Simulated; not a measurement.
Starting structure for the (111) surface of silicon, SH on every dangling bond (bottom of the slab: built like the top, H on every dangling bond, free).

```xyz
44
Lattice="7.7357 0.0000 0.0000 -3.8679 6.6994 0.0000 0.0000 0.0000 30.5000" Properties=species:S:1:pos:R:3 pbc="T T T"
Si     3.8679     0.0000     9.6781
Si     1.9339     3.3497     9.6781
Si     0.0000     0.0000     9.6781
Si    -1.9339     3.3497     9.6781
Si    -1.9339     5.5828    10.4676
Si     0.0000     2.2331    10.4676
Si     1.9339     5.5828    10.4676
Si     3.8679     2.2331    10.4676
Si     1.9339     5.5828    12.8362
Si     3.8679     2.2331    12.8362
Si    -1.9339     5.5828    12.8362
Si     0.0000     2.2331    12.8362
Si     0.0000     4.4662    13.6257
Si     1.9339     1.1166    13.6257
Si     3.8679     4.4662    13.6257
Si     5.8018     1.1166    13.6257
Si     3.8679     4.4662    15.9943
Si     5.8018     1.1166    15.9943
Si     0.0000     4.4662    15.9943
Si     1.9339     1.1166    15.9943
Si     1.9339     3.3497    16.7838
Si     3.8679     0.0000    16.7838
Si    -1.9339     3.3497    16.7838
Si     0.0000     0.0000    16.7838
Si    -1.9339     3.3497    19.1524
Si     0.0000     0.0000    19.1524
Si     1.9339     3.3497    19.1524
Si     3.8679     0.0000    19.1524
Si     3.8679     2.2331    19.9419
Si     1.9339     5.5828    19.9419
Si     0.0000     2.2331    19.9419
Si    -1.9339     5.5828    19.9419
H      3.8679     0.0000     8.1981
H      1.9339     3.3497     8.1981
H      0.0000     0.0000     8.1981
H     -1.9339     3.3497     8.1981
S      3.8679     2.2331    22.1019
H      5.1879     2.2331    22.3019
S      1.9339     5.5828    22.1019
H      3.2539     5.5828    22.3019
S      0.0000     2.2331    22.1019
H      1.3200     2.2331    22.3019
S     -1.9339     5.5828    22.1019
H     -0.6139     5.5828    22.3019
```

Level of theory: PBE (plane waves to 420 eV, PAW).

Model: 44-atom slab, 14.1 Å thick at the start with caps and adatoms, 5x5x1 mesh, Fermi-Dirac 0.025 eV, dipole correction, 8 atoms held, the rest relaxed; no symmetry held; no spin, no spin-orbit, no U. Held atoms (counted from 1): 13, 14, 15, 16, 17, 18, 19, 20.

Q: Which atoms move most when this structure relaxes, how far, and what energy is gained?

A: the energy falls by 0.34 eV. It is one candidate, not shown to be the stable structure of the face. Moves over a fifth of the largest (Å, atoms counted from 1):

| atom | Δx | Δy | Δz |
|---|---|---|---|
| H38 | -0.33 | -0.57 | 0.03 |
| H40 | -0.33 | -0.57 | 0.03 |
| H42 | -0.33 | -0.57 | 0.03 |
| H44 | -0.33 | -0.57 | 0.03 |
| S37 | -0.17 | 0.10 | 0.00 |
| S39 | -0.17 | 0.10 | 0.00 |
| S41 | -0.17 | 0.10 | 0.00 |
| S43 | -0.17 | 0.10 | 0.00 |

Path of the relaxation:

```
step  E − E_final (eV)  largest force component (eV/Å)
----  ----------------  ------------------------------
1                0.340                           0.668
2                0.176                           0.503
3                0.141                           0.920
4                0.007                           0.088
5                0.001                           0.013
6                0.000                           0.007
```
